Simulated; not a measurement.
Antifluorite Be₂C was calculated with r²SCAN-D4 (PAW).

Run with plane-wave cutoff 560 eV, 14×14×14 k mesh, Fermi–Dirac smearing 0.01 eV, scalar-relativistic PAW data made under PBE.

The cell is scaled about its equilibrium volume:

| V (Å³/atom) | P (GPa) | direct gap at Γ (eV) | smallest gap on the k mesh (eV) |
|---|---|---|---|
| 6.274 | 14.47 | 4.790 | 1.566 |
| 6.407 | 9.22 | 4.747 | 1.556 |
| 6.541 | 4.43 | 4.705 | 1.545 |
| 6.674 | 0.04 | 4.663 | 1.535 |
| 6.808 | -3.96 | 4.623 | 1.525 |
| 6.941 | -7.62 | 4.582 | 1.514 |
| 7.075 | -10.98 | 4.543 | 1.504 |

The fundamental gap (1.53 eV at the equilibrium volume, with added k points) lies elsewhere than Γ–Γ.
